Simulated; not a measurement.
Consider Hf2BS (space group P6_3/mmc, No. 194; a = 3.445 Å, c = 12.006 Å; the known MAX-phase boride, also written Hf2SB; computed cell). Axes: x lies along a and z along c of the hexagonal cell.

Computed with PBEsol, no spin-orbit coupling.

Now apply this change: every lattice vector is shortened by 1.23 %, atoms relaxed at fixed cell.

**Question.** Predict the stress tensor and what it implies for the stiffness.

**Answer.** Stress of the strained cell less that of the base (GPa, compression positive):
```
    6.3     0.0     0.0
    0.0     6.3     0.0
    0.0     0.0     6.7
```

Then B = −ΔP/(ΔV/V₀) with ΔV/V₀ = -0.0364 gives secant stiffness values (nonlinear terms included at this strain): B (at held cell shape, above the free-shape value) ≈ 176 GPa.

As a check, the harmonic strain energy −½ V₀ Δσ:ε is 11 meV/atom; the computed energy rise is 11 meV/atom.

No phonon test of stability was made. All final runs are without spin polarisation.
